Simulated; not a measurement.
Consider a (0001) superlattice of 2 layers of GaAs and 10 of AlAs (both in the wurtzite type), in-plane lattice that of GaAs; the cell holds Ga2As12Al10 (GaAs and AlAs held in this type, which need not be the stable form).

Level of theory: PBE (plane waves to 420 eV, PAW). Spin–orbit coupling is left out; PBE gaps are too small against experiment. Its k-point mesh 9×9×1, Fermi–Dirac width 0.01 eV.

Problem. Predict its period and gap.

Solution. period: 39.86 Å
in-plane lattice vector: 4.050 Å
PBE gap of the superlattice over the mesh and listed points off it: 1.02 eV
